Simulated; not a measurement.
Symmetric slabs, relaxed from ideal cuts in 1x1 cells, of silicides: surface energy (J/m²) by functional, in the program (plane waves, PAW). All structures are PBE's; the other columns are single points with references at the same level. No spin-orbit coupling, Hubbard U or dispersion.

```
system                                                                                       PBE   LDA  PBEsol  RPBE  r2SCAN
------------------------------------------------------------------------------------------  ----  ----  ------  ----  ------
tetragonal WSi2 (101) (cut with Si on top), ideal cut with outer spacing 1.00 Å             2.11  2.49    2.42  1.96    2.28
C54 TiSi2 (001) (cut with 2 Si + Ti on top), ideal cut with outer spacing 2.14 Å            1.90  2.26    2.16     …    2.03
C54 TiSi2 (111) (cut with Ti on top), ideal cut with outer spacing 0.33 Å                   2.15  2.50    2.42  1.98    2.26
MnP-type NiSi (001) (cut with Si on top), ideal cut with outer spacing 0.59 Å               1.86  2.19    2.12  1.71    2.03
tetragonal MoSi2 (110) (cut with Mo + 2 Si on top), ideal cut with outer spacing 2.27 Å     2.16  2.50    2.43  2.01    2.29
MnP-type NiSi (011) (cut with 2 Si on top), ideal cut with outer spacing 0.78 Å             1.56  1.89    1.82  1.40       …
MnP-type NiSi (010) (cut with 2 Ni + 2 Si on top), ideal cut with outer spacing 1.68 Å      1.83  2.18    2.10  1.67    1.99
C54 TiSi2 (011) (cut with 2 Si on top), ideal cut with outer spacing 0.97 Å                 1.92  2.29       …  1.75    2.01
tetragonal MoSi2 (001) (cut with Si on top), ideal cut with outer spacing 1.30 Å            2.32  2.63    2.60  2.18    2.45
fluorite-type CoSi2 (110) (cut with Co + 2 Si on top), ideal cut with outer spacing 1.90 Å  1.68  2.07    1.97     …    1.93
C49 TiSi2 (110) (cut with Ti on top), ideal cut with outer spacing 0.50 Å                   1.83  2.20    2.09     …    1.95
tetragonal MoSi2 (101) (cut with Si on top), ideal cut with outer spacing 1.00 Å            2.19  2.54    2.49  2.04    2.33
```

Problem. What belongs in the gaps?

Solution. 
- C54 TiSi2 (001) (cut with 2 Si + Ti on top), ideal cut with outer spacing 2.14 Å, RPBE: 1.73
- MnP-type NiSi (011) (cut with 2 Si on top), ideal cut with outer spacing 0.78 Å, r2SCAN: 1.69
- C54 TiSi2 (011) (cut with 2 Si on top), ideal cut with outer spacing 0.97 Å, PBEsol: 2.21
- fluorite-type CoSi2 (110) (cut with Co + 2 Si on top), ideal cut with outer spacing 1.90 Å, RPBE: 1.51
- C49 TiSi2 (110) (cut with Ti on top), ideal cut with outer spacing 0.50 Å, RPBE: 1.66

The rows are a random draw from the class, without slabs that broke up, higher cuts of a face and adsorbates that left their site. Mean shift from PBE over these rows: LDA 0.35 J/m² (from 0.31 to 0.39, 12 rows); PBEsol 0.27 J/m² (from 0.26 to 0.31, 12 rows); RPBE -0.16 J/m² (from -0.17 to -0.14, 12 rows); r2SCAN 0.14 J/m² (from 0.09 to 0.24, 12 rows).

The program is a quantum-chemistry and plane-wave code.
